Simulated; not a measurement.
Consider Bi$_{2}$Te$_{3}$ in the Bi2Te3 type structure (space group R-3m, No. 166; a = 4.387 Å, c = 30.286 Å (hexagonal axes)).

(Cell as relaxed with PBE-D3(BJ).)

Levels (PAW): PBE-D3(BJ) (420 eV, no spin-orbit coupling); r2SCAN+rVV10 (500 eV, no spin-orbit coupling).

Each level relaxes its own structure.

```
base                 PBE-D3(BJ)  r2SCAN+rVV10
-------------------  ----------  ------------
volume per atom        33.65 Å³      34.99 Å³
lattice parameter a  8.290 bohr    8.304 bohr
band gap                0.26 eV       0.68 eV
```

Modification: every Bi is replaced by Sb; the structure is relaxed again.

```tsv
quantity	PBE-D3(BJ)	r2SCAN+rVV10
shortest interatomic distance	5.679 bohr	5.670 bohr
c/a ratio	6.973	7.216
```

PBE-D3(BJ)'s shortest interatomic distance lies 0.0084 bohr above r2SCAN+rVV10's (0.1 %); PBE-D3(BJ)'s c/a ratio lies 0.243 below r2SCAN+rVV10's. Neither level is exact; r2SCAN+rVV10 is the comparison here, not a measurement.

With Bi, Sb and Te present, leaving out spin-orbit coupling can change the band edges. Stability against distortions was not tested. The zero or small gap of Sb2Te3 and Bi2Te3 can change with the level of theory.
